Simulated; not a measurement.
**TlBr: pressure series**

The reference is TlBr in the CsCl type structure (space group Pm-3m, No. 221).

```
CELL_PARAMETERS angstrom
      4.05322     0.00000     0.00000
      0.00000     4.05322     0.00000
      0.00000     0.00000     4.05322
ATOMIC_POSITIONS crystal
  Tl 0.00000 0.00000 0.00000
  Br 0.50000 0.50000 0.50000
```

Cell and atoms are relaxed at each pressure.

Computed with PBE, scalar-relativistic without spin-orbit coupling.

```json
[
 {"P (GPa)": "-1.99", "V (Å³/atom)": "38.588"},
 {"P (GPa)": "-1.00", "V (Å³/atom)": "35.312"},
 {"P (GPa)": "0.90", "V (Å³/atom)": "31.942"},
 {"P (GPa)": "2.10", "V (Å³/atom)": "30.552"},
 {"P (GPa)": "4.50", "V (Å³/atom)": "28.535"},
 {"P (GPa)": "8.99", "V (Å³/atom)": "26.075"},
 {"P (GPa)": "15.00", "V (Å³/atom)": "23.970"}
]
```

Problem. Fit a third-order Birch–Murnaghan equation of state.

Solution. Least squares on P(V) = (3B₀/2)[(V₀/V)^(7/3) − (V₀/V)^(5/3)]·[1 + (3/4)(B₀′ − 4)((V₀/V)^(2/3) − 1)] gives V₀ = 33.29 Å³/atom, B₀ = 20 GPa and B₀′ = 5.1.

Between the base and pressure 2.1 GPa the gap moves from 1.99 eV to 1.77 eV, a mean slope of -110 meV/GPa.

Spin-orbit coupling, missing from the scalar runs, can matter with Tl. Load acts through the strain it causes; cell and atoms are relaxed under it. No phonon test of stability was made. Competing high-pressure phases were not computed.
